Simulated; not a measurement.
fcc Cu: the defect V_Cu+Ta_Cu

Level of theory: PBE, PAW (plane waves to 420 eV). Cell and caveats: 32-site cell; 6×6×6 shifted k-points; start: the Cu site; Cu 2.57 Å away; no spin–orbit coupling; no Hubbard U; not converged in cell size; the relaxation kept the symmetry of the starting site; relaxed from one start, so a lower configuration may exist.

Neighbours after relaxation, in Å: of the emptied site: Ta 2.40, Cu 2.49, Cu 2.49, Cu 2.53, Cu 2.53, Cu 2.53, Cu 2.53, Cu 2.54 (the shell may go on); of the Ta atom: Cu 2.57, Cu 2.57, Cu 2.57, Cu 2.57, Cu 2.61, Cu 2.61, Cu 2.66, Cu 2.66 (the shell may go on).

Formation energies E_f are those of the neutral cell. Chemical conditions: host crystal and elements as references (Δμ(Cu) = 0.00 eV, Δμ(Ta) = 0.00 eV; Ta taken from its element, since no compound that bounds it was computed at this level; only phases computed here count, gases as isolated molecules at 0 K). Reference phases: Cu: fcc Cu, Ta: bcc Ta.

```tsv
charge	moment (μB)	point group	largest move off a lattice site (Å)	E_f, host crystal and elements as references (eV)
0	not spin-polarised	C2v	0.17	2.15
```

Point groups are those of the whole cell at tolerances of 0.03 and 0.1 Å ("near" where only the looser one holds); none is given for unsettled states.

All states together cost around 40 core-minutes (rough).
